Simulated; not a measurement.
```
SrZrO3
1.0
    4.09080     0.00000     0.00000
    0.00000     4.09080     0.00000
    0.00000     0.00000     4.09080
Sr Zr O
1 1 3
Direct
  0.50000   0.50000   0.50000
  0.00000   0.00000   0.00000
  0.00000   0.50000   0.00000
  0.50000   0.00000   0.00000
  0.00000   0.00000   0.50000
```

A single point on SrZrO3 with a change (pressure 5 GPa), its geometry relaxed with PBEsol.

The values are results of PBEsol (plane waves to 420 eV, PAW, with spin-orbit coupling), not measurements. Settings: 8×8×8 k-points, 0.05 eV Fermi–Dirac smearing.

Problem. Estimate the gap character.

Solution. Indirect, R → Γ.

Problem. Predict the width of the top valence band.

Solution. 0.92 eV.

Problem. Predict the band gap.

Solution. 3.33 eV.

Single points use the geometry relaxed with PBEsol. Load acts through the strain it causes; cell and atoms are relaxed under it. Whether these cells are dynamically stable was not tested. No other phases were tried under pressure. The cell was made from SrZrO₃ in the cubic perovskite structure (space group Pm-3m, No. 221) by this change: pressure 5 GPa. Many cubic perovskites are stable only at high temperature; tilts and polar distortions were not tested.

The program is a code for electronic structure.
